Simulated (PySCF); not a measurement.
PySCF 2.14.0, HF/def2-svp: perfluoro-THF (FC1(F)OC(F)(F)C(F)(F)C1(F)F), 13 atoms. The geometry is a generated start, not checked to be a minimum at this level.

task: energy
method: hf
basis: def2-svp
two-electron scheme: exact four-centre integrals
mf.init_guess: minao (default)
mf.DIIS: CDIIS (default)
mf.diis_space: 8 (default)
mf.conv_tol: 1e-09 (default)
basis functions: 182

Machine: one whole node, AMD EPYC (Zen 5), 96 cores on 1 socket, no SMT, 12 L3 cache groups.

Each time is the median wall time of two to five repeats, run one at a time on the otherwise empty machine; start-up is included. Unless noted, each process is bound to its own block of adjacent cores. The build: conda-forge: OpenMP (GNU), OpenBLAS with its own threads, libcint, Libxc; another build can shift the numbers. Scratch files lie in a memory file system.

All on 32 threads, 1 BLAS thread. The candidates, on 32 cores each, agree within 1.0 meV/atom in energy:
A. mol.max_memory = 500 MB, mf.direct_scf_tol = 1e-13 (default)
B. mol.max_memory = 500 MB, mf.direct_scf_tol = 1e-11
C. mol.max_memory = 4000 MB, mf.direct_scf_tol = 1e-13 (default)
D. mol.max_memory = 200000 MB, mf.direct_scf_tol = 1e-13 (default)

Q: Which choice gives the shortest wall time?

A: C and D, at 1.1 s, level within 8 % or the scatter of repeats. At the other end A takes 5.3× as long.

```tsv
candidate	wall time	repeats	Fock builds (products with the orbital Hessian counted alike)
C	1.1 s	3 runs within 6 %	12
D	1.1 s	3 runs within 6 %	12
B	5.0 s	3 runs within 2 %	12
A	5.7 s	3 runs within 2 %	12
```

From the slowest to the fastest: Without room for the integrals they are computed anew in 12 passes, 4.8 s in all. Launch, exit and the like take 0.74 s of the 1.1 s.
